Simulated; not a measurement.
Step 2 of the relaxation of Sn on the Hf site in polar orthorhombic HfO2, charge −1: positions (Å) and forces (eV/Å). Calculation: PBE, PAW (plane waves to 420 eV). 2×2×2 shifted k-points, spin-polarised from a moment of 1 μB. The relaxation began from the geometry relaxed at the charge before, with small random moves.

```
96
Lattice="10.5877 0.0000 0.0000 0.0000 10.1382 0.0000 0.0000 0.0000 10.2024" Properties=species:S:1:pos:R:3:forces:R:3 pbc="T T T"
Sn     0.1682     1.2829     1.3794    0.1831   -0.1108   -0.1240
Hf     2.4911     1.3538     3.8859    0.0149   -0.1493   -0.0920
Hf     2.7992     3.7122     1.3278    0.0513   -0.2462   -0.1389
Hf     5.1333     3.7291     3.8698   -0.1535   -0.1531   -0.0557
O      0.7424     0.2971     3.2266    0.2303    0.0527    0.4517
O      1.2374     2.7513     0.0162    0.4033    0.6363   -0.1457
O      1.4979     2.7428     2.6432   -0.2092    0.1731    0.2680
O      1.9731     0.3081     0.5589    0.4489   -0.2356   -0.1395
O      3.3807     4.7393     3.1424   -0.0414    0.0298    0.0271
O      3.8571     2.3378     0.0615    0.0464    0.0353   -0.1540
O      4.1003     2.3347     2.6029    0.0293    0.1437    0.0233
O      4.5844     4.7240     0.5917   -0.1616   -0.0330   -0.0583
Hf     0.1877     1.3505     6.4295   -0.2144   -0.0605   -0.0003
Hf     2.4673     1.3555     8.9749   -0.2061   -0.0344    0.3603
Hf     2.8132     3.7208     6.4281    0.0950   -0.0120   -0.1549
Hf     5.1027     3.7258     8.9795    0.1025   -0.1113   -0.0301
O      0.7092     0.3255     8.2453    0.0147    0.2239   -0.1093
O      1.2185     2.7329     5.1748    0.0394   -0.0408   -0.1309
O      1.4255     2.7395     7.7021    0.0443   -0.1482   -0.1368
O      1.9555     0.3464     5.7229   -0.0531    0.1546   -0.0086
O      3.3641     4.7458     8.2228   -0.0964   -0.0442    0.1589
O      3.8733     2.3498     5.1519   -0.0672    0.0210    0.0692
O      4.0853     2.3562     7.6933   -0.1410   -0.0019    0.1356
O      4.5817     4.7283     5.6909    0.0210    0.0286    0.0299
Hf     0.1708     6.4358     1.3286   -0.0344    0.0340   -0.0110
Hf     2.4695     6.4137     3.8727    0.0895    0.0731   -0.0366
Hf     2.8273     8.7816     1.3238   -0.0207    0.2472   -0.0740
Hf     5.1200     8.7762     3.8789    0.0891    0.1191   -0.1321
O      0.7157     5.4128     3.1343    0.0882    0.0082    0.0805
O      1.2099     7.7868     0.0491    0.0199   -0.0760   -0.0234
O      1.4416     7.8083     2.5999   -0.1399   -0.2025    0.0971
O      1.9299     5.4362     0.6124    0.1309   -0.1737   -0.0197
O      3.3788     9.7995     3.1304    0.0402    0.0201    0.0571
O      3.8738     7.4089     0.0418   -0.1080    0.0074    0.1025
O      4.0843     7.4106     2.6062   -0.0037   -0.0637   -0.0884
O      4.6126     9.7889     0.5875   -0.1274   -0.0781    0.0220
Hf     0.1687     6.4086     6.4334    0.0825    0.0831   -0.0317
Hf     2.4685     6.4178     8.9942   -0.0430    0.1872   -0.2458
Hf     2.8132     8.7880     6.4275    0.0723   -0.1600    0.1537
Hf     5.1173     8.7941     8.9746    0.0365   -0.0362   -0.0201
O      0.7110     5.4301     8.2429   -0.0557   -0.1724    0.0927
O      1.2216     7.7801     5.1627   -0.1974    0.0837   -0.0675
O      1.4339     7.7964     7.7132    0.0046   -0.0795   -0.0804
O      1.9445     5.4217     5.6979   -0.0796   -0.1187    0.0034
O      3.3539     9.7942     8.2408    0.1285    0.0152   -0.0225
O      3.8634     7.4104     5.1513   -0.0131    0.0282   -0.0096
O      4.0737     7.4206     7.7001    0.0618   -0.0309   -0.0081
O      4.5841     9.7942     5.6873   -0.0230    0.0032    0.0345
Hf     5.4832     1.3448     1.3172   -0.2324   -0.0007    0.1361
Hf     7.7601     1.3582     3.8701    0.2582   -0.0865   -0.0668
Hf     8.1201     3.7241     1.3034   -0.1785   -0.1213    0.1616
Hf    10.4150     3.7106     3.8628    0.0578   -0.1015   -0.0453
O      6.0317     0.3282     3.1506   -0.1518    0.0224   -0.0745
O      6.4746     2.7163     0.0343   -0.0326   -0.0182    0.1316
O      6.7218     2.7230     2.5997   -0.0157    0.1473   -0.1219
O      7.2381     0.3321     0.6019   -0.0168    0.3047   -0.1728
O      8.6722     4.7351     3.1352   -0.1326    0.1020    0.0488
O      9.0521     2.4381    -0.0451    0.0561    0.4009    0.1642
O      9.3404     2.3675     2.5980   -0.4426    0.3334    0.3798
O      9.8493     4.7721     0.5788    0.1964   -0.1871   -0.0273
Hf     5.4626     1.3481     6.4263    0.0732   -0.0076   -0.1186
Hf     7.7646     1.3770     8.9555    0.0220   -0.1933    0.0523
Hf     8.1188     3.7252     6.4168    0.0690   -0.1300   -0.0418
Hf    10.4231     3.7228     8.9974   -0.1570   -0.3380   -0.0485
O      5.9946     0.3402     8.2341    0.0145    0.0651   -0.0222
O      6.5071     2.7278     5.1591    0.0698   -0.0079   -0.1534
O      6.7226     2.7325     7.6906   -0.0115    0.0408    0.0282
O      7.2303     0.3493     5.6868   -0.0068   -0.0638    0.1884
O      8.6505     4.7471     8.2050    0.0353    0.0217   -0.0086
O      9.1704     2.3540     5.1449   -0.1094   -0.1223   -0.0338
O      9.3719     2.3479     7.6774    0.1272    0.0333    0.0001
O      9.8763     4.7264     5.6698    0.0456    0.1600    0.1144
Hf     5.4603     6.4112     1.3114    0.1201    0.2446    0.1371
Hf     7.7739     6.4143     3.8720   -0.0964    0.0272   -0.0511
Hf     8.1016     8.7819     1.3266    0.1312    0.1317   -0.0389
Hf    10.3936     8.7715     3.8902    0.1552    0.1254    0.0598
O      6.0089     5.4204     3.1375    0.0625   -0.1052    0.0002
O      6.5025     7.7982     0.0511   -0.0018   -0.0525   -0.0694
O      6.7222     7.7871     2.6005    0.0009   -0.0629    0.0750
O      7.2198     5.4257     0.5874   -0.0172   -0.1566   -0.0290
O      8.6545     9.7806     3.1585    0.0098    0.0707   -0.0220
O      9.1360     7.4024     0.0581    0.0543   -0.0835   -0.1563
O      9.3670     7.3832     2.6172   -0.0067    0.1676   -0.0391
O      9.8652     9.7343     0.5888   -0.4648   -0.8841   -0.3096
Hf     5.4631     6.4188     6.4325   -0.0743    0.0412   -0.1322
Hf     7.7732     6.4102     8.9698   -0.1169    0.1531    0.0842
Hf     8.1121     8.7900     6.4374   -0.0743    0.1475   -0.1237
Hf    10.3978     8.7838     8.9814    0.1252    0.2271    0.0861
O      5.9895     5.4190     8.2477    0.1017   -0.0518    0.0422
O      6.5103     7.7917     5.1516   -0.0424    0.0006    0.0794
O      6.7223     7.7888     7.7034    0.0376   -0.0068   -0.0028
O      7.2177     5.4108     5.6827    0.0347   -0.0666    0.0603
O      8.6450     9.7992     8.2447   -0.0383   -0.0238   -0.0493
O      9.1401     7.4049     5.1714    0.1093    0.0182   -0.0804
O      9.3630     7.4096     7.6944    0.0303    0.0598    0.1580
O      9.8726     9.7892     5.7079    0.0447   -0.0096    0.0343
```

The cell's energy here lies 0.22 eV above the relaxed end, reached after 7 steps.
